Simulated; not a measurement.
Au, response to strain

The parent structure is Au in the fcc (Cu type) structure (space group Fm-3m, No. 225; a = 4.158 Å; relaxed with 0.1 eV smearing). Axes: x, y, z lie along the cube axes.

Strains are applied to the cell and any free atomic positions relax.

Level of theory: PBE/PAW, without spin-orbit coupling.

Notes on the quantities. energy relative to the base: free energy F; pressure: mean of the normal stresses, compression positive.

| variant | shortest interatomic distance | energy relative to the base | pressure |
|---|---|---|---|
| base | 2.940 Å | 0 meV/atom | 0.0 GPa |
| tensor shear ε_xy = +0.57 % | 2.923 Å | +0.1 meV/atom | 0.0 GPa |
| tensor shear ε_xy = +0.29 % | 2.932 Å | 0.0 meV/atom | 0.0 GPa |
| tensor shear ε_xy = +0.86 % | ? | +0.3 meV/atom | 0.0 GPa |
| tensor shear ε_xy = +1.71 % | 2.890 Å | +1.5 meV/atom | 0.2 GPa |
| tensor shear ε_xy = +1.14 % | 2.907 Å | +0.6 meV/atom | 0.1 GPa |
| tensor shear ε_xy = +2.00 % | 2.881 Å | +2.1 meV/atom | 0.2 GPa |
| tensor shear ε_xy = +1.43 % | 2.898 Å | ? | 0.1 GPa |

Some entries are withheld; estimate them.


- tensor shear ε_xy = +0.86 %, shortest interatomic distance: 2.915 Å
- tensor shear ε_xy = +1.43 %, energy relative to the base: +1.0 meV/atom

Stability against distortions was not tested.
